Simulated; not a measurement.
Consider CuI in the zinc blende structure (space group F-43m, No. 216; a = 5.939 Å).

Now apply this change: Cl takes the place of I on all its sites, then cell and atoms are relaxed.

Levels (PAW): PBEsol (420 eV, no spin-orbit coupling); r2SCAN (500 eV, no SOC); HSE06 (420 eV, without spin-orbit coupling).

At the geometry relaxed with PBEsol, these levels gave the following band gaps, in shuffled order: (a) 0.55 eV, (b) 2.46 eV, (c) 1.06 eV.

Match each gap to its level.

(a) PBEsol; (b) HSE06; (c) r2SCAN.

Single points use the geometry relaxed with PBEsol. Whether these cells are dynamically stable was not tested. No Hubbard U is applied. All final runs are without spin polarisation.
